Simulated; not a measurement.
Pair distribution function (P-P) of composition Si15P, cell Si60P4, brought to this temperature after a much hotter stage, well above silicon's melting point [in the run: it was liquid; mean temperature 2239 K (target 2340 K); density 2.38 g/cm³; one k-point, which a denser mesh shifts by 0.0 GPa in pressure and 0.08 eV/Å in forces], from MD at 2239 K. Level of theory: PBE (plane waves, PAW). Volume per atom 19.72 Å³, mean pressure 0.1 GPa. The solute's share, one atom in sixteen, is far above doping levels in devices. With only four P atoms in the cell, the curve is noisy, and its small dips and peaks past the first peak carry no meaning.

(r (Å), g(r)): (1.42, 0.00); (1.50, 0.00); (1.58, 0.00); (1.66, 0.00); (1.74, 0.00); (1.82, 0.00); (1.90, 0.00); (1.98, 0.00); (2.06, 0.00); (2.14, 0.44); (2.22, 2.84); (2.30, 1.89); (2.38, 1.06); (2.46, 0.66); (2.54, 1.24); (2.62, 0.58); (2.70, 0.82); (2.78, 0.52); (2.86, 0.49); (2.94, 0.93); (3.02, 0.00); (3.10, 0.21); (3.18, 0.40); (3.26, 0.19); (3.34, 0.72); (3.42, 1.37); (3.50, 0.33); (3.58, 0.31); (3.66, 0.30); (3.74, 0.86); (3.82, 0.14); (3.90, 1.31); (3.98, 0.38); (4.06, 0.85); (4.14, 0.12); (4.22, 1.46); (4.30, 1.08); (4.38, 0.31); (4.46, 0.50); (4.54, 0.48); (4.62, 0.47); (4.70, 1.27); (4.78, 0.70); (4.86, 0.93); (4.94, 1.56); (5.02, 1.27); (5.10, 0.46); (5.18, 0.97); (5.26, 1.37); (5.34, 0.56)

Take the first shell to end at 2.8 Å. How many P neighbours does a P atom have in it, on average?

About 0.2 P round each P in the shell, from n = 4πρ∫r²g(r)dr.
